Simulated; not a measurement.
Take HfO₂ (space group Pca2_1, No. 29) as the base.

```
HfO2
1.0
    5.29439     0.00000     0.00000
    0.00000     5.06979     0.00000
    0.00000     0.00000     5.10183
Hf O
4 8
Direct
  0.03259   0.26630   0.24967
  0.96741   0.73370   0.74967
  0.53259   0.73370   0.24967
  0.46741   0.26630   0.74967
  0.36542   0.06761   0.10651
  0.63458   0.93239   0.60651
  0.86542   0.93239   0.10651
  0.13458   0.06761   0.60651
  0.22922   0.53720   0.99983
  0.77078   0.46280   0.49983
  0.72922   0.46280   0.99983
  0.27078   0.53720   0.49983
```

Cartesian axes are those of the cell as printed.

All numbers come from an electronic-structure code, PBE, PAW, cutoff 420 eV, spin-orbit coupling left out, earlier PAW set.

For the base:

| Quantity | Result |
|---|---|
| Shortest interatomic distance | 2.045 Å |

Now apply this change: tensor shear ε_xy = +3.02 % (engineering shear γ = 0.0604), atoms relaxed at fixed cell.

### Question
How does this affect the largest internal atomic displacement?

### Answer
The largest internal atomic displacement is 0.039 Å.

### Question
What does the calculation give for the stress after the change?

### Answer
The stress (xx, yy, zz, yz, xz, xy; compression positive) amounts to (1.29, 1.35, 0.61, 0.00, 0.00, -6.95) GPa.

### Question
How does this affect the shortest interatomic distance?

### Answer
The shortest interatomic distance falls by 0.020 Å, from 2.045 Å to 2.025 Å.

The cells carry an imposed strain or load. Whether these cells are dynamically stable was not tested. This is not the structure that HfO2 has at room temperature and ambient pressure.
